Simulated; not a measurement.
A computed series for AlN: response to strain

The reference is AlN in the zinc blende structure (space group F-43m, No. 216).

```yaml
crystal:
  lattice:
    - [0.00000, 2.18488, 2.18488]
    - [2.18488, 0.00000, 2.18488]
    - [2.18488, 2.18488, 0.00000]
  atoms:
    - { symbol: Al, position: [0.00000, 0.00000, 0.00000] }
    - { symbol: N, position: [0.25000, 0.25000, 0.25000] }
```

Cartesian axes are those of the cell as printed.

Strains are applied to the cell and any free atomic positions relax; under biaxial strain the out-of-plane vector relaxes too.

Calculations: r2SCAN (plane waves to 500 eV, PAW, without spin-orbit coupling).

Notes on the quantities. energy relative to the base: free energy F; in-plane stress: mean in-plane stress (compression positive).

```csv
variant,energy relative to the base,smallest direct gap,band gap,in-plane stress,out-of-plane strain
base,0 meV/atom,4.84 eV,3.94 eV,–,–
"biaxial strain +0.50 %, plane normal [001], relaxed out of plane",+0.5 meV/atom,4.77 eV,3.88 eV,-1.5 GPa,-0.53 %
"biaxial strain +1.00 %, plane normal [001], relaxed out of plane",+1.9 meV/atom,4.70 eV,3.82 eV,-2.9 GPa,-1.07 %
"biaxial strain +1.50 %, plane normal [001], relaxed out of plane",+4.2 meV/atom,4.63 eV,3.76 eV,-4.2 GPa,-1.63 %
"biaxial strain +2.00 %, plane normal [001], relaxed out of plane",+7.3 meV/atom,4.56 eV,3.70 eV,-5.5 GPa,-2.21 %
"biaxial strain +2.50 %, plane normal [001], relaxed out of plane",+11 meV/atom,4.50 eV,3.65 eV,-6.7 GPa,-2.80 %
"biaxial strain +3.00 %, plane normal [001], relaxed out of plane",+16 meV/atom,4.43 eV,3.60 eV,-7.9 GPa,-3.40 %
```

No phonon test of stability was made. This is not the structure that AlN has at room temperature and ambient pressure.

The program is an electronic-structure code.
